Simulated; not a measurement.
Data:

End structure of the (000-1) surface of wurtzite CdSe, Se-terminated, NH2 on every top atom (bottom of the slab: 2 H on 4 bottom sites):

```
CELL_PARAMETERS angstrom
      8.76567     0.00000     0.00000
     -4.38283     7.59129     0.00000
      0.00000     0.00000    32.00000
ATOMIC_POSITIONS crystal
  Cd 0.34686 0.15377 0.29390
  Cd 0.83056 0.16930 0.32906
  Cd 0.33056 0.66930 0.32906
  Cd 0.84686 0.65377 0.29390
  Se 0.17527 0.32461 0.33529
  Se 0.66099 0.33936 0.33589
  Se 0.16099 0.83936 0.33589
  Se 0.67527 0.82461 0.33529
  Cd 0.16667 0.33333 0.41959
  Cd 0.66667 0.33333 0.41959
  Cd 0.16667 0.83333 0.41959
  Cd 0.66667 0.83333 0.41959
  Se 0.33333 0.16667 0.44737
  Se 0.83333 0.16667 0.44737
  Se 0.33333 0.66667 0.44737
  Se 0.83333 0.66667 0.44737
  Cd 0.33144 0.16939 0.53066
  Cd 0.83809 0.16093 0.53171
  Cd 0.33809 0.66093 0.53171
  Cd 0.83144 0.66939 0.53066
  Se 0.16676 0.33218 0.56285
  Se 0.66886 0.33194 0.55773
  Se 0.16886 0.83194 0.55773
  Se 0.66676 0.83218 0.56285
  Cd 0.13247 0.36836 0.64830
  Cd 0.66017 0.33661 0.63967
  Cd 0.16017 0.83661 0.63967
  Cd 0.63247 0.86836 0.64830
  Se 0.32000 0.17893 0.66783
  Se 0.80472 0.19496 0.68918
  Se 0.30472 0.69496 0.68918
  Se 0.82000 0.67893 0.66783
  H  0.33312 0.16660 0.24095
  H  0.83312 0.66660 0.24095
  N  0.36359 0.16769 0.72642
  H  0.32284 0.03608 0.73291
  H  0.27680 0.19512 0.74142
  N  0.75637 0.29401 0.74237
  H  0.78210 0.23182 0.76620
  H  0.62088 0.24113 0.74161
  N  0.25637 0.79401 0.74237
  H  0.28210 0.73182 0.76620
  H  0.12088 0.74113 0.74161
  N  0.86359 0.66769 0.72642
  H  0.82284 0.53608 0.73291
  H  0.77680 0.69512 0.74142
```

Set-up: 46 atoms, 15.9 Å thick at the start with caps and adatoms; mesh 3x3x1; 0.025 eV smearing; dipole correction on; 8 atoms held, the rest relaxed; the end structure repeats after half of a + b; no spin, no spin-orbit, no U. It is one candidate, not shown to be the stable structure of the face.

Q: Predict the highest filled level below the top vacuum level from PBE run with an electronic-structure code.

A: 3.16 eV

Q: Predict the gap of the slab on its k-mesh from PBE.

A: 0.28 eV
